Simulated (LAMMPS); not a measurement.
Interface speed of NiAl (CsCl type) against its melt at 1520 K on three faces.

All values are model results, not measurements: classical MD, pair style eam/alloy, file NiAlH_jea.eam.alloy; code LAMMPS.

```csv
face,speed
001,-24.0 ± 0.8 m/s
110,-30 ± 2 m/s
111,-29.0 ± 0.9 m/s
```

A negative speed means that the crystal melts back. Real NiAl is still solid at 1520 K, so this potential melts it at too low a temperature.

Errors shown are sampling errors alone.
